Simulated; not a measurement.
Consider PtS2 in the CdI2 type structure (space group P-3m1, No. 164; a = 3.559 Å, c = 4.385 Å, as relaxed at the level below; layered). This level pulls the layers much closer together than in real PtS2 and leaves no gap, whereas the real crystal is a semiconductor. Axes: x lies along a and z along c of the hexagonal cell.

Computed with Kohn–Sham DFT with the PBEsol-D3(BJ) functional, run with PAW and 420 eV plane waves, no SOC.

For the base:

The pressure comes out as 0.0 GPa and the volume per atom is 16.04 Å³.

It is then changed as follows: tensile biaxial strain of 3.82 % in the plane normal to [001], as in epitaxy on a mismatched substrate; the out-of-plane cell vector and the atoms relax.

### Question
What does the calculation give for the pressure and volume per atom after the change?

### Answer
The pressure (mean of the normal stresses, compression positive) goes from zero to -6.7 GPa; the volume per atom increases by 0.55 Å³, from 16.04 Å³ to 16.59 Å³.

Without a gap, meshes like the base's 15×15×11 leave anisotropic stresses uncertain by several tenths of a GPa, and small strain energies with them. Stability against distortions was not tested. All final runs are without spin polarisation.
